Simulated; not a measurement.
Na3Sb: response to strain

Base system: Na₃Sb (space group P6_3/mmc, No. 194; a = 5.312 Å, c = 9.453 Å).

Strains are applied to the cell and any free atomic positions relax.

The values are results of PBEsol, PAW, 420 eV (no SOC), not measurements.

Notes on the quantities. energy relative to the base: free energy F.

```csv
variant,electron mass,band gap,energy relative to the base,volume per atom
base,"0.076 mₑ along c, 0.061 mₑ across (at Γ)",0.43 eV,0 meV/atom,28.88 Å³
isotropic strain −3.00 %,–,0.66 eV,+16 meV/atom,26.36 Å³
isotropic strain −2.25 %,"0.085 mₑ along c, 0.079 mₑ across (at Γ)",0.60 eV,+9.0 meV/atom,26.97 Å³
isotropic strain −1.50 %,"0.082 mₑ along c, 0.073 mₑ across (at Γ)",0.54 eV,+3.9 meV/atom,27.60 Å³
isotropic strain −0.75 %,"0.079 mₑ along c, 0.067 mₑ across (at Γ)",0.48 eV,+1.0 meV/atom,28.23 Å³
```

Spin-orbit coupling, missing from the scalar runs, can matter with Sb. Masses are band curvatures over ±0.01 Å⁻¹ around the edge. Whether these cells are dynamically stable was not tested.
